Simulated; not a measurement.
Step 2 of the relaxation of Br on the Se site in zinc-blende ZnSe, charge +1: positions (Å) and forces (eV/Å). Computed with PBE, PAW (plane waves to 420 eV). 2×2×2 shifted k-points, no spin polarisation. The relaxation began from host sites, with small random moves. Other starts of this defect can end lower.

```
64
Lattice="11.4690 0.0000 0.0000 0.0000 0.0000 -11.4690 0.0000 11.4690 0.0000" Properties=species:S:1:pos:R:3:forces:R:3 pbc="T T T"
Zn    -0.0020    -0.0183     0.0021    0.0055   -0.0294   -0.0104
Zn    -0.0893     2.7606    -2.9587   -0.2721   -0.1963   -0.2341
Zn     2.9622     2.8135     0.0746    0.2121   -0.3477    0.2784
Zn     2.8634    -0.0247    -2.8743    0.0148   -0.0124    0.0180
Br     1.4167     4.3021    -1.4168    0.0872   -0.0483   -0.1455
Se     1.4536     1.4253    -4.3103   -0.0283    0.0491    0.0203
Se     4.3042     1.4252    -1.4539   -0.0800    0.0615    0.0662
Se     4.3065     4.2790    -4.3033   -0.0937    0.0816    0.0715
Zn    -0.0707     5.7665     0.0664   -0.2959    0.4159    0.3037
Zn    -0.0121     8.6168    -2.8664    0.0105    0.0429    0.0046
Zn     2.8672     8.6189     0.0077    0.0018    0.0193   -0.0177
Zn     2.9283     5.8377    -2.9790    0.3358    0.1832   -0.1684
Se     1.4336    10.0319    -1.4345   -0.0205   -0.0006    0.0043
Se     1.4091     7.1893    -4.3207   -0.0002   -0.0676    0.0326
Se     4.2989     7.1676    -1.4138   -0.0897   -0.0501   -0.0842
Se     4.3076    10.0338    -4.3041   -0.0195   -0.0118    0.0301
Zn    -0.0087    -0.0062    -5.7454    0.0014   -0.0224   -0.0049
Zn    -0.0030     2.8524    -8.5771    0.0002    0.0332   -0.0051
Zn     2.8782     2.8663    -5.7586   -0.0365    0.0117   -0.0161
Zn     2.8672     0.0059    -8.6073    0.0022   -0.0447    0.0325
Se     1.4334     4.3010    -7.1724    0.0246   -0.0013    0.0045
Se     1.4155     1.4334   -10.0378    0.0808    0.0949   -0.0803
Se     4.3041     1.4251    -7.1707   -0.0101    0.0180   -0.0002
Se     4.3150     4.3242   -10.0224   -0.0462   -0.0428   -0.0545
Zn    -0.0063     5.7366    -5.7630    0.0085   -0.0202    0.0021
Zn     0.0001     8.6013    -8.6097   -0.0062    0.0165    0.0266
Zn     2.8829     8.6129    -5.7468   -0.0034    0.0257   -0.0249
Zn     2.8742     5.7454    -8.5864   -0.0295   -0.0133    0.0394
Se     1.4335    10.0346    -7.1739    0.0083    0.0140   -0.0156
Se     1.4492     7.1638   -10.0393   -0.0670   -0.0696   -0.0555
Se     4.3110     7.1746    -7.1682   -0.0318   -0.0127   -0.0057
Se     4.3028    10.0397   -10.0324   -0.0279    0.0101   -0.0266
Zn     5.7408     0.0002     0.0099    0.0063   -0.0304   -0.0139
Zn     5.7506     2.8561    -2.8657    0.0443    0.0244    0.0045
Zn     8.5819     2.8699     0.0083   -0.0262   -0.0061   -0.0171
Zn     8.5952    -0.0115    -2.8680   -0.0208   -0.0168   -0.0342
Se     7.1661     4.3017    -1.4324   -0.0246   -0.0013    0.0125
Se     7.1705     1.4276    -4.3048    0.0005    0.0185    0.0474
Se    10.0219     1.4222    -1.4138    0.0639    0.0696   -0.0281
Se    10.0302     4.3190    -4.3048    0.0693   -0.0367    0.0617
Zn     5.7504     5.7484     0.0067    0.0488   -0.0479   -0.0237
Zn     5.7320     8.5981    -2.8647    0.0280    0.0358   -0.0142
Zn     8.6045     8.5970     0.0069   -0.0308    0.0355   -0.0165
Zn     8.5757     5.7392    -2.8692    0.0093   -0.0108    0.0075
Se     7.1657    10.0330    -1.4315    0.0032   -0.0297    0.0197
Se     7.1647     7.1732    -4.3043   -0.0046   -0.0075    0.0263
Se    10.0345     7.1650    -1.4488    0.0528   -0.0864    0.0552
Se    10.0299    10.0356    -4.3078    0.0134    0.0059    0.0340
Zn     5.7406    -0.0031    -5.7337    0.0024   -0.0131   -0.0253
Zn     5.7414     2.8562    -8.5907    0.0194   -0.0051    0.0003
Zn     8.5951     2.8631    -5.7297   -0.0115    0.0069   -0.0462
Zn     8.6005    -0.0090    -8.5989   -0.0109   -0.0044    0.0103
Se     7.1661     4.3007    -7.1673   -0.0061    0.0150    0.0467
Se     7.1686     1.4268   -10.0292   -0.0051    0.0360   -0.0132
Se    10.0255     1.4288    -7.1648    0.0192    0.0129    0.0134
Se    10.0261     4.2815   -10.0228    0.0488    0.0038   -0.0192
Zn     5.7321     5.7457    -5.7294    0.0412   -0.0313   -0.0482
Zn     5.7385     8.6131    -8.6063    0.0080   -0.0094    0.0269
Zn     8.5959     8.6041    -5.7410    0.0006    0.0090    0.0106
Zn     8.5966     5.7438    -8.5875   -0.0162    0.0004   -0.0084
Se     7.1678    10.0335    -7.1676   -0.0074    0.0183   -0.0079
Se     7.1713     7.1736   -10.0295    0.0071   -0.0172   -0.0145
Se    10.0334     7.1774    -7.1712    0.0116   -0.0256   -0.0140
Se    10.0320    10.0316   -10.0338    0.0311    0.0017   -0.0173
```

The cell's energy here lies 0.11 eV above the relaxed end, reached after 4 steps.
